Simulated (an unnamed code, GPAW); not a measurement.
A GPAW input for a self-consistent single point of MgCd3 (Imm2, 4 atoms in the cell) (DFT LDA (Perdew-Wang 92), plane waves, GPAW PAW datasets LDA (gpaw-data 1.0.1)):

```python
from ase import Atoms
from ase.units import GPa
from gpaw import GPAW, PW, FermiDirac

atoms = Atoms(['Mg', 'Cd', 'Cd', 'Cd'],
              cell=[[-1.593384, 5.086906, 2.659031],
                    [1.593384, -5.086906, 2.659031],
                    [1.593384, 5.086906, -2.659031]],
              scaled_positions=[[0.665640, 0.665640, 0.000000],
                                [0.168750, 0.668750, 0.500000],
                                [0.748110, 0.999470, 0.748640],
                                [0.250830, 0.999470, 0.251360]],
              pbc=True)

calc = GPAW(mode=PW(800),
            xc='LDA',
            kpts=(7, 7, 7),
            occupations=FermiDirac(0.05),
            nbands=-10,
            convergence={'forces': 0.001},
            symmetry={'symmorphic': False, 'tolerance': 0.0005},
            maxiter=120,
            txt='-')

atoms.calc = calc

energy = atoms.get_potential_energy()
print('Energy (eV):', round(energy, 6))
forces = atoms.get_forces()
print('Forces (eV/Ang):')
print(forces.round(5))
stress = atoms.get_stress()
print('Stress (GPa, Voigt):', (stress / GPa).round(4))
```

Task: Write the same calculation as an input for the unnamed code.

Result: One input that does it (others would too):

Unnamed-code input:
```yaml
# MgCd3
crystal:
  lattice:
    - [-1.593384, 5.086906, 2.659031]
    - [1.593384, -5.086906, 2.659031]
    - [1.593384, 5.086906, -2.659031]
  atoms:
    - { symbol: Mg, position: [0.665640, 0.665640, 0.000000] }
    - { symbol: Cd, position: [0.168750, 0.668750, 0.500000] }
    - { symbol: Cd, position: [0.748110, 0.999470, 0.748640] }
    - { symbol: Cd, position: [0.250830, 0.999470, 0.251360] }
basis:
  ecutwfc: 420.0 eV
kpoints:
  mp_grid: { grid: [7, 7, 7] }
hamiltonian:
  xc: lda
  pseudopotentials: { paw: { folder: ./paw }, kind: paw }
scf:
  occupations: { method: fermi_dirac, width: 0.05 eV }
output:
  forces: true
  eigenvalues: true
  stress: true
```

Basis settings and potentials, where a program has them, do not carry over. This input uses DFT, LDA (PW92), plane waves, PAW files made with PBE. LDA parametrisations can differ slightly between programs. Both were run: pressure -4.72 GPa in GPAW and -4.40 in the unnamed code; largest force 0.019 eV/Å in GPAW and 0.016 in the unnamed code. The unnamed code's pressure is the one without its finite-basis correction.

On the unnamed code: the starting cell comes from a database of computed structures (which also holds hypothetical and non-ambient phases and stackings), without a prior relaxation at this level. Its lattice was rescaled by a random factor within 2.5 % of one. With a pressure of about -4 GPa the cell is away from its equilibrium volume at this level.

On GPAW: the starting cell comes from a database of computed structures (which also holds hypothetical and non-ambient phases and stackings), without a prior relaxation at this level. Its lattice was rescaled by a random factor within 2.5 % of one. With a pressure of about -5 GPa the cell is away from its equilibrium volume at this level.
